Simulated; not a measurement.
# HgS, response to strain

Base system: HgS in the zinc blende structure (space group F-43m, No. 216).

```xyz
2
Lattice="0.0000 2.9959 2.9959 2.9959 0.0000 2.9959 2.9959 2.9959 0.0000" Properties=species:S:1:pos:R:3 pbc="T T T"
S      1.4979     1.4979     1.4979
Hg     0.0000     0.0000     0.0000
```

Cartesian axes are those of the cell as printed.

Strains are applied to the cell and any free atomic positions relax; under biaxial strain the out-of-plane vector relaxes too.

Method: PBE, PAW, cutoff 420 eV, scalar-relativistic without spin-orbit coupling.

Candidates:
(a) isotropic strain +5.35 %
(b) uniaxial strain ε_yy = +4.91 %
(c) biaxial strain −2.12 %, plane normal [111], relaxed out of plane
(d) uniaxial strain ε_yy = +1.66 %

Notes on the quantities. energy relative to the base: free energy F.

Order them by energy relative to the base, lowest first.

(d) uniaxial strain ε_yy = +1.66 % (+1.4 meV/atom), (c) biaxial strain −2.12 %, plane normal [111], relaxed out of plane (+6.6 meV/atom), (b) uniaxial strain ε_yy = +4.91 % (+12 meV/atom), (a) isotropic strain +5.35 % (+89 meV/atom)

The mesh was chosen for an insulator and is coarse for the gapless case. No phonon test of stability was made. All final runs are without spin polarisation.
